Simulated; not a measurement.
Band offsets of CdTe less MgTe at a (001) junction, both in the zinc blende type (MgTe held in this type, which need not be the stable form) on the lattice of MgTe strained by +3 %, plain interfaces, from a 6/6 superlattice relaxed at PBE. Every level ran on that geometry; hybrids on coarser meshes.

Methods: PBE (plane waves to 420 eV, PAW); HSE06 (plane waves to 420 eV, PAW); HSE06 with spin-orbit coupling (plane waves to 420 eV, PAW). Geometries and values that name no level are of the first. Values not marked SOC have no spin–orbit coupling. Its k-point mesh 5×5×1, Fermi–Dirac width 0.01 eV. HSE06 ran on meshes of its own (4×4×3, 4×4×1); its edges and gaps are taken over the mesh and over extra points off it, mostly where PBE has its edges.

| level | valence offset (eV) | conduction offset (eV) | alignment |
|---|---|---|---|
| PBE | +0.49 | -1.13 | type I |
| HSE06 edges, PBE line-up | ___ | ___ | ___ |
| HSE06 | ___ | ___ | – |
| HSE06+SOC | ___ | ___ | ___ |

### Question
Some entries are withheld; supply them.

### Answer

- HSE06 edges, PBE line-up, valence offset (eV): +0.55
- HSE06 edges, PBE line-up, conduction offset (eV): -1.07
- HSE06 edges, PBE line-up, alignment: type I
- HSE06, valence offset (eV): +0.53
- HSE06, conduction offset (eV): -1.09
- HSE06+SOC, valence offset (eV): +0.57
- HSE06+SOC, conduction offset (eV): -1.08
- HSE06+SOC, alignment: type I

Against the last row, PBE's valence offset differs by -0.08 eV and its conduction offset by -0.05 eV (PBE less that row).
